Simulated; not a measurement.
Base system: Al$_{2}$Au (space group Fm-3m, No. 225; a = 6.061 Å; relaxed with 0.1 eV smearing). Axes: x, y, z lie along the cube axes.

The values are results of PBE (PAW, no spin-orbit coupling), not measurements.

One thing is altered: tensile biaxial strain of 3.00 % in the plane normal to [001], as in epitaxy on a mismatched substrate; the out-of-plane cell vector and the atoms relax.

Question: What does the calculation give for the ratio −ε⊥/ε∥ after the change?

Answer: The ratio −ε⊥/ε∥ comes out as 1.12.

Stability against distortions was not tested.
